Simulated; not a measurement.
Here is the system:

```
Li2S
1.0
    0.00000     2.85283     2.89562
    2.85283     0.00000     2.89562
    2.85283     2.85283     0.00000
Li S
2 1
Direct
  0.25000   0.25000   0.25000
  0.75000   0.75000   0.75000
  0.00000   0.00000   0.00000
```

No spin polarisation.

Calculations: PBE (PAW, without spin-orbit coupling). Settings: 10×10×10 k-points, 0.05 eV Fermi–Dirac smearing.

**Question.** What is the computed electron mass?

**Answer.** 0.63 mₑ along k, 0.35 mₑ across (at X).

**Question.** What is the computed valence-band top at Γ (three highest levels, from the VBM)?

**Answer.** 0.00, 0.00, -0.05 eV.

The levels and masses belong to the bands next to the band gap. The cells carry an imposed strain or load. Effective masses come from finite differences of ±0.01 Å⁻¹. Along k means along the line from Γ to the band edge. Whether these cells are dynamically stable was not tested. The cell was made from Li2S in the anti-fluorite structure (space group Fm-3m, No. 225) by this change: uniaxial strain ε_zz = +1.50 %.
